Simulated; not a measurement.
Worked calculations on one periodic cell of amorphous Ge30O60: Ge30O60, 90 atoms, volume 1436.8 Å³, made by a melt-quench on the CHGNet potential and relaxed with DFT. O atoms were pushed apart under 1.9 Å during the dynamics, to hinder bonds among them. It is a model cell: composition and starting density were chosen by hand, and all elements were melted together. Cycles of charging were run to anneal it. All values below come from PBE, scalar-relativistic without spin-orbit coupling (plane waves to 420 eV, PAW). Sampling: a 2×2×2 Γ-centred mesh; Fermi-Dirac width 0.02 eV; no spin polarisation. Its volume was relaxed, its shape was held as a cube, and it stands at a mean pressure of 0.0 GPa with stress components up to 1.1 GPa; the relaxation ran on the zone centre alone. Its density went from a set 3.89 to 3.63 g/cm³. The cell is small and was quenched far faster than a real film, so it is one sample of the glass.

Question: Count formal charges (Ge +4, O -2). What does the count lead one to expect at the Fermi level, and what does the calculation give?

Answer: 30 × (+4) + 60 × (-2) = 0. The charges balance, so the anion-derived valence states can be full and a gap can open. On this mesh the highest filled and lowest empty level lie 2.83 eV apart, the PBE gap of this cell.

Four energies for an added electron at PBE on the zone centre alone (charged cells in a uniform background, spin-polarised): neutral at the neutral geometry -162883.711 eV; charged at the neutral geometry -162878.641 eV; charged and relaxed -162878.664 eV; neutral at the charged geometry -162883.689 eV.

Question: Find the two relaxation energies and their sum, the reorganisation energy.

Answer: On charging: -162878.641 − (-162878.664) = 0.023 eV. On discharging: -162883.689 − (-162883.711) = 0.022 eV. The sum is 0.045 eV. The sum is small: at PBE the added electron hardly distorts the network of this cell. PBE's self-interaction favours spread-out carriers, so a hybrid can localise more.

Four energies for a hole at PBE on the zone centre alone (charged cells in a uniform background, spin-polarised): neutral at the neutral geometry -162883.711 eV; charged at the neutral geometry -162885.853 eV; charged and relaxed -162885.894 eV; neutral at the charged geometry -162883.640 eV.

Question: Find the two relaxation energies and their sum, the reorganisation energy.

Answer: On charging: -162885.853 − (-162885.894) = 0.041 eV. On discharging: -162883.640 − (-162883.711) = 0.071 eV. The sum is 0.112 eV. The sum is small, though larger than for the added electron: this relaxation found no deeply self-trapped hole at PBE. PBE's self-interaction favours spread-out carriers, so a hybrid can localise more.
